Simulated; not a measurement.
Base system: MgB2 (space group P6/mmm, No. 191; relaxed with 0.1 eV smearing).

```yaml
crystal:
  lattice:
    - [3.06402, 0.00000, 0.00000]
    - [-1.53201, 2.65352, 0.00000]
    - [0.00000, 0.00000, 3.49767]
  atoms:
    - { symbol: Mg, position: [0.00000, 0.00000, 0.00000] }
    - { symbol: B, position: [0.66667, 0.33333, 0.50000] }
    - { symbol: B, position: [0.33333, 0.66667, 0.50000] }
```

Cartesian axes are those of the cell as printed.

All numbers come from PBEsol, no spin-orbit coupling.

It is then changed as follows: every lattice vector is stretched by 3.00 %; the atoms relax in the strained cell.

**Question.** Predict the stress tensor and what it implies for the stiffness.

**Answer.** Stress of the strained cell less that of the base (GPa, compression positive):
```
  -13.4     0.0     0.0
    0.0   -13.4     0.0
    0.0     0.0    -8.5
```

Then B = −ΔP/(ΔV/V₀) with ΔV/V₀ = 0.0927 gives secant stiffness values (nonlinear terms included at this strain): B (at held cell shape, above the free-shape value) ≈ 127 GPa.

As a check, the harmonic strain energy −½ V₀ Δσ:ε is 31 meV/atom; the computed energy rise is 35 meV/atom.

Stability against distortions was not tested. The final runs are not spin-polarised.
